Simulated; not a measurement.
# What Se → Te does to MoSe2

Base system: MoSe₂ in the 2H-MoS2 type structure (space group P6_3/mmc, No. 194; a = 3.277 Å, c = 12.732 Å; layered, stacked along the Cartesian z axis).

It is then changed as follows: every Se is replaced by Te; the structure is relaxed again.

The values are results of Kohn–Sham DFT with the PBE-D3(BJ) functional, run with PAW and 420 eV plane waves, without spin-orbit coupling, not measurements. k-mesh 11×11×3 (Γ-centred); smearing 0.05 eV (Fermi–Dirac), for the changed cell.

```tsv
quantity	base	changed	shift
volume per atom	19.74 Å³	24.17 Å³	+4.43 Å³
density	7.12 g/cm³	8.04 g/cm³	+0.92 g/cm³
c/a ratio	3.885	3.917	+0.032
space group	P6_3/mmc (No. 194)	P6_3/mmc (No. 194)	–
band gap	0.74 eV	0.60 eV	-0.14 eV
smallest direct gap	1.46 eV	1.03 eV	-0.43 eV
width of the top valence band	1.39 eV	1.03 eV	-0.36 eV
valence-band top at Γ (three highest levels, from the VBM)	0.00, -0.68, -1.19 eV	0.00, -0.18, -1.01 eV	–
```

Final structure:

```xyz
6
Lattice="3.4967 0.0000 0.0000 -1.7484 3.0283 0.0000 0.0000 0.0000 13.6953" Properties=species:S:1:pos:R:3 pbc="T T T"
Mo     0.0000     2.0188     3.4238
Mo     1.7484     1.0094    10.2715
Te     0.0000     2.0188     8.4545
Te     1.7484     1.0094     1.6068
Te     1.7484     1.0094     5.2409
Te     0.0000     2.0188    12.0885
```

Spin-orbit coupling, missing from the scalar runs, can matter with Te. Whether these cells are dynamically stable was not tested. The program warned that a D3 coordination switch lies within reach, so dispersion energies are less smooth here.
